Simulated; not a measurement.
Levels about the gap of amorphous Zr$_{20}$O$_{41}$Ag$_{2}$ (63 atoms in a cell of 819 Å³, 5.46 g/cm³; zone centre alone, so wide bands show as single levels with stretches between that a denser mesh fills), at the geometry that PBE relaxed, where it gives -1.6 GPa on a denser mesh. The participation number counts the atoms over which a state spreads; weights are charges in smoothed Voronoi cells. The levels come from a single point, so bond lengths are those of that geometry. Method of the levels: PBE, scalar-relativistic without spin-orbit coupling. Sampling: the zone centre alone; Fermi-Dirac width 0.02 eV; no spin polarisation. At PBE the levels at the filled edge of the gap are localised (band-tail or defect states), and the nearest levels that spread over more than ten atoms lie 3.2 eV apart at the zone centre. The lowest empty level, at 2.89 eV, lies apart below the other empty ones, spreads over fewer atoms than they do and has more weight on Ag.

Preparation: random packing, a CHGNet melt and quench, and a DFT relaxation. O atoms were pushed apart under 1.9 Å during the dynamics, to hinder bonds among them. The hot cell started wider than the set density and was brought back towards it in steps. It is the lowest in DFT energy of 2 quenches. It is a model cell: composition and starting density were chosen by hand, and all elements were melted together. No dispersion term was used. Its density started from a set value of 5.46 and ended at 5.46 g/cm³. The quench (nominally 380 K/ps over its main leg) was far faster than any real one, so the model tends to hold more defects than a real film. One small periodic cell is one sample of the glass; other quenches scatter about these values. The volume was held where the preparation left it and the shape relaxed, at a PBE pressure of -1.6 GPa (tension). Stress components on the final sampling reach 1.9 GPa. On a 2×2×2 Γ-centred mesh force components of up to 0.13 eV/Å stay, since the relaxation ran on the zone centre alone. Cycles of charging lowered its energy after that relaxation.

```tsv
E - E(highest filled), eV	filling	participation number	largest on	weight O	weight Zr	weight Ag
-0.49	filled	23.1	O, 3 neighbours	0.88	0.06	0.06
-0.42	filled	16.7	O, 3 neighbours	0.83	0.06	0.12
-0.37	filled	23.1	O, 4 neighbours	0.86	0.05	0.08
-0.32	filled	23.0	Ag, 6 neighbours	0.80	0.04	0.15
-0.28	filled	11.2	Ag, 6 neighbours	0.69	0.04	0.27
-0.03	filled	9.9	O, 4 neighbours	0.71	0.05	0.24
0.00	filled	5.4	Ag, 2 neighbours	0.52	0.04	0.43
2.89	empty	12.5	Ag, 6 neighbours	0.43	0.33	0.24
3.56	empty	22.1	Zr, 7 neighbours	0.33	0.63	0.04
3.61	empty	26.1	Ag, 2 neighbours	0.33	0.58	0.09
3.68	empty	22.4	Zr, 7 neighbours	0.33	0.66	0.01
3.69	empty	31.4	Zr, 5 neighbours	0.33	0.62	0.05
3.79	empty	25.6	Zr, 6 neighbours	0.33	0.65	0.02
3.85	empty	24.3	Zr, 6 neighbours	0.33	0.61	0.06
```

Most localised among these is the filled level at +0.00 eV, on a Ag atom, which has 2 neighbours (O 2.16 Å, O 2.26 Å).
